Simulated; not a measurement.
Starting structure for CO on the 1x1 (111) surface of fcc Rh, one in a 1x1 cell, started at the site 'hollow Rh-Rh-Rh over Rh at depth 4.4 Å'.

```yaml
crystal:
  lattice:
    - [2.70822, 0.00000, 0.00000]
    - [-1.35411, 2.34539, 0.00000]
    - [0.00000, 0.00000, 26.00000]
  atoms:
    - { symbol: Rh, position: [0.33333, 0.66667, 0.37435] }
    - { symbol: Rh, position: [0.66667, 0.33333, 0.45810] }
    - { symbol: Rh, position: [0.00000, 0.00000, 0.54190] }
    - { symbol: Rh, position: [0.33333, 0.66667, 0.62565] }
    - { symbol: C, position: [0.66667, 0.33333, 0.71104] }
    - { symbol: O, position: [0.66667, 0.33333, 0.75527] }
```

Computed with PBE (plane waves to 420 eV, PAW).

Slab: 6 atoms, 6.5 Å thick at the start under the adsorbate (thin: gaps and levels are the slab's own); k 12x12x1, smearing 0.1 eV, dipole-corrected; 2 atoms held, the rest relaxed; held to the start's symmetry, so lower structures may exist; no spin, no spin-orbit, no U, no dispersion correction. Held atoms (counted from 1): 1, 2.

Problem. Which atoms move most when this structure relaxes, how far, and what energy is gained?

Solution. the energy falls by 1.44 eV. At the end it is bonded to 3 Rh. In PBE it is, or lies within 0.03 eV of, the lowest of the starts that converged. Moves over a fifth of the largest (Å, atoms counted from 1):

| atom | Δx | Δy | Δz |
|---|---|---|---|
| C5 | 0.00 | 0.00 | -0.61 |
| O6 | 0.00 | 0.00 | -0.59 |
| Rh4 | 0.00 | 0.00 | 0.18 |

Path of the relaxation:

```json
[
 {"step": "1", "E − E_final (eV)": "1.438", "largest force component (eV/Å)": "1.288"},
 {"step": "2", "E − E_final (eV)": "0.813", "largest force component (eV/Å)": "2.928"},
 {"step": "3", "E − E_final (eV)": "0.147", "largest force component (eV/Å)": "2.233"},
 {"step": "5", "E − E_final (eV)": "0.023", "largest force component (eV/Å)": "0.417"},
 {"step": "6", "E − E_final (eV)": "0.002", "largest force component (eV/Å)": "0.154"},
 {"step": "7", "E − E_final (eV)": "0.000", "largest force component (eV/Å)": "0.032"},
 {"step": "8", "E − E_final (eV)": "0.000", "largest force component (eV/Å)": "0.001"}
]
```
